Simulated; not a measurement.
## Cubic perovskite BaZrO₃: how far can PBE be trusted?

Programs: an electronic-structure code.

Task: For which of these properties of cubic perovskite BaZrO₃ does PBE miss the measurement, in which direction and by how much: lattice constant a, bulk modulus, band gap, formation enthalpy?

Result: PBE is well off the measurement for the lattice constant a (+0.86 %); bulk modulus (-21 % against the value used here, though published measurements scatter widely, so this miss is uncertain); band gap (-2.09 eV, at least halved by HSE06); formation enthalpy (+0.407 eV/atom, at least halved by LDA).

```csv
property,PBE,LDA,PBEsol,HSE06,reference,PBE less reference
equilibrium lattice constant a (Å),4.227,4.147,4.181,4.192,4.191*,+0.86 %
bulk modulus (GPa),150,175,163,165,189*,-21 %
cohesive energy (eV/atom),6.77,7.87,7.20,–,–,–
"band gap (eV), at the measured cell, all with SOC",3.21 (indirect),3.10,3.13,4.69,5.3* (4.86–5.30),-2.09 eV
electronic dielectric constant ε∞,4.87,4.91,4.93,–,–,–
elastic constant C11 (GPa),291,351,323,321,–,–
elastic constant C44 (GPa),83.5,88.0,85.4,92.9,–,–
Voigt–Reuss–Hill shear modulus (GPa),91.8,103,98.0,102,–,–
enthalpy of formation (eV/atom),-3.282,-3.657,-3.379,-3.420,-3.689*,+0.407 eV/atom
"direct gap at Γ (eV), at the measured cell, all with SOC",3.37,3.26,3.28,4.91,–,–
```

Where no measured value is used, PBE differs from PBEsol by -0.43 eV/atom in the cohesive energy; from PBEsol by -1.2 % in the high-frequency dielectric constant; from HSE06 by -9.3 % in the elastic constant C11; from HSE06 by -10.1 % in the elastic constant C44; from HSE06 by -10.0 % in the Voigt–Reuss–Hill shear modulus; from HSE06 by -1.54 eV in the direct gap at Γ.

A star marks values at room or unstated temperature without corrections; heat and zero-point motion as a rule enlarge cells and lower moduli and gaps.

Called well off beyond 1.10 eV for the band gap, 0.150 eV/atom for the formation enthalpy (bounds picked here from the quality of each reference); against an uncorrected reference the lattice constant a is called beyond 0.5 % where a correction would as a rule widen the miss, else beyond 3 %; against an uncorrected reference the bulk modulus is called beyond 10 % where a correction would as a rule widen the miss, else beyond 20 %.

Brackets give the range of the sources taken for a reference, where it is wide.

Free atoms are spin-polarised, in the lowest state found; at levels without +SOC their spin–orbit coupling is left out.

Spin–orbit coupling is included in the two gap rows and left out of the other properties; its size isn't shown.

Differences are worked out from the printed values.

The references are measured values: lattice constant a temperature unstated, bulk modulus temperature unstated, band gap temperature unstated, formation enthalpy room temperature.

Unless a row names a cell, each level is at its own relaxed cell.

Density-functional gaps are differences of (generalised) Kohn–Sham levels.

Caveats: exact exchange on metals is sensitive to the k mesh and can open a false gap (HSE06). The program's density-functional and Hartree–Fock values are scalar-relativistic unless marked +SOC, with PAW data made under PBE.

References as tabulated in Evaestov et al. (2010), arXiv:1010.1170; Sepliarsky et al. (2023), arXiv:2212.03924; Lindman et al. (2015), arXiv:1503.06612; Friedrich et al. (2018), arXiv:1811.08952.
